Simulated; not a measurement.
The starting structures come from a database of crystals and need not be the phases stable at ambient conditions.

 Where the default PAW files enter, the runs use the earlier of the program's two default sets.

Consider the following.

```
Ge3N4
1.0
    5.87722     0.00000     0.00000
   -2.93861     5.08983     0.00000
    2.93861     1.69661     4.79873
Ge N
6 8
Direct
  0.75000   0.37500   0.87500
  0.25000   0.37500   0.37500
  0.75000   0.37500   0.37500
  0.25000   0.87500   0.37500
  0.00000   0.00000   0.00000
  0.50000   0.75000   0.75000
  0.76632   0.14948   0.61684
  0.26632   0.13316   0.60052
  0.76632   0.61684   0.61684
  0.26632   0.13316   0.13316
  0.23368   0.61684   0.61684
  0.73368   0.13316   0.13316
  0.23368   0.61684   0.14948
  0.73368   0.60052   0.13316
```

Space group of this cell: Fd-3m. The cell is taken as given; by PBEsol its mean pressure is -6.4 GPa.

Level of theory: PBEsol (plane waves, PAW).

The current runs along the normal of the first two printed vectors; no spin-orbit coupling. Scaled by the factor s: both lengths across the current (ions clamped). Meshes 8×8×8 and 6×6 across the current in all rows.

```csv
s,mean pressure (GPa),slowest mid-gap decay constant κ (1/Å)
0.98,2.9,?
1.00,-6.4,0.152
1.02,-13.8,0.120
```

Problem. Take the slope of the slowest mid-gap decay constant κ against ln s from the two given rows, extrapolate to s = 0.98, and say what the run there gives.

Solution. Slope = (0.120 − 0.152) / ln 1.02 = -1.62 1/Å. The line gives 0.152 + (-1.62) × ln 0.98 = 0.185 1/Å. The run gives 0.176 1/Å, 0.009 1/Å under the line, 26 % of the predicted step.
